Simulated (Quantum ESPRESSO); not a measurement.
**A series of runs on ZrO2 (P2_1/c, 12 atoms in the cell)**

```yaml
crystal:
  lattice:
    - [5.15399, 0.00000, 0.00000]
    - [0.00000, 5.22811, 0.00000]
    - [-0.87387, 0.00000, 5.25757]
  atoms:
    - { symbol: Zr, position: [0.72369, 0.95785, 0.79040] }
    - { symbol: Zr, position: [0.27631, 0.04215, 0.20960] }
    - { symbol: Zr, position: [0.27631, 0.45785, 0.70960] }
    - { symbol: Zr, position: [0.72369, 0.54215, 0.29040] }
    - { symbol: O, position: [0.06921, 0.16629, 0.84383] }
    - { symbol: O, position: [0.93079, 0.83371, 0.15617] }
    - { symbol: O, position: [0.93079, 0.66629, 0.65617] }
    - { symbol: O, position: [0.06921, 0.33371, 0.34383] }
    - { symbol: O, position: [0.55070, 0.25742, 0.02140] }
    - { symbol: O, position: [0.44930, 0.74258, 0.97860] }
    - { symbol: O, position: [0.44930, 0.75742, 0.47860] }
    - { symbol: O, position: [0.55070, 0.24258, 0.52140] }
```

Base run A: PBEsol, GBRV 1.5 ultrasoft (PBESOL) pseudopotentials in Quantum ESPRESSO, self-consistent single point.

Its settings: ecutwfc = 40 Ry; ecutrho = 320 Ry; occupations = fixed; potentials = {Zr: zr_pbesol_v1.uspp.F.UPF, O: o_pbesol_v1.2.uspp.F.UPF}; K_POINTS = automatic 3 3 3 1 1 1; nbnd = 52; conv_thr = 1e-11 Ry; mixing_beta = 0.4.

The starting cell comes from a database of computed structures (which also holds hypothetical and non-ambient phases and stackings), without a prior relaxation at this level. In the base run, with a pressure of about -3 GPa the cell is away from its equilibrium volume at this level. The shifted mesh does not hold Γ, so a gap read on it misses any band edge there.

ΔF is the free energy per atom less that of run A. 

Runs B and C sample the zone with a single k-point, far too few for so small a cell. The k-points column counts points left after symmetry, so the two of run E stand for a whole shifted 2 2 2 mesh.

```csv
run,K_POINTS,ΔF (meV/atom),pressure (GPa),largest force (eV/Å),gap on the mesh (eV),k-points
A,automatic 3 3 3 1 1 1,0.00,-3.15,0.080,3.885,10
B,automatic 1 1 1 0 0 0,193.6,0.33,0.588,3.836,1
C,automatic 1 1 1 1 1 1,-88.4,-4.22,0.988,4.751,1
D,automatic 2 2 2 0 0 0,3.0,-3.09,0.089,3.579,8
E,automatic 2 2 2 1 1 1,-2.9,-3.21,0.072,4.154,2
F,automatic 3 3 3 0 0 0,0.17,-3.15,0.081,3.706,10
G,automatic 3 3 3 0 0 1,0.11,-3.15,0.082,3.713,10
```

Run E against A: The free energy goes down by 2.9 meV/atom, the pressure moves little (-3.15 to -3.21 GPa), the largest force goes from 0.080 to 0.072 eV/Å and the gap on the mesh goes from 3.885 to 4.154 eV.

Run B against A: The free energy rises by 194 meV/atom, the pressure goes from -3.15 to 0.33 GPa, the largest force goes from 0.080 to 0.588 eV/Å and the gap on the mesh goes from 3.885 to 3.836 eV.
